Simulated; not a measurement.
Base system: BeBr₂ (space group Ibam, No. 72; a = 5.873 Å, b = 10.800 Å, c = 5.515 Å; made of chains).

Perturbation: an isotropic linear strain of −1.69 %; the atoms relax in the strained cell.

Levels (PAW): PBEsol (420 eV, without spin-orbit coupling); r2SCAN (500 eV, scalar-relativistic without spin-orbit coupling); HSE06 (420 eV, without spin-orbit coupling).

One geometry, relaxed with PBEsol, under each level:

| level | band gap | lowest conduction level above the VBM at special points | pressure |
|---|---|---|---|
| PBEsol | 5.20 eV | Γ 5.20 eV; X 5.65 eV; G₀ 5.72 eV; Λ₀ 5.72 eV | 0.35 GPa |
| r2SCAN | (withheld) | (withheld) | (withheld) |
| HSE06 | 6.61 eV | Γ 6.61 eV; X 6.98 eV; G₀ 7.05 eV | – |

### Question
Give the withheld r2SCAN results.

### Answer

- r2SCAN, band gap: 6.06 eV
- r2SCAN, lowest conduction level above the VBM at special points: Γ 6.06 eV; X 6.36 eV; G₀ 6.40 eV; Λ₀ 6.40 eV
- r2SCAN, pressure: 0.86 GPa

Single points use the geometry relaxed with PBEsol. Their cutoffs differ, which shifts pressures a little. HSE06 was sampled on its mesh, a few special points and the semilocal edge points, so its gap is an upper bound. Stability against distortions was not tested. No dispersion term is included in the PBEsol runs.
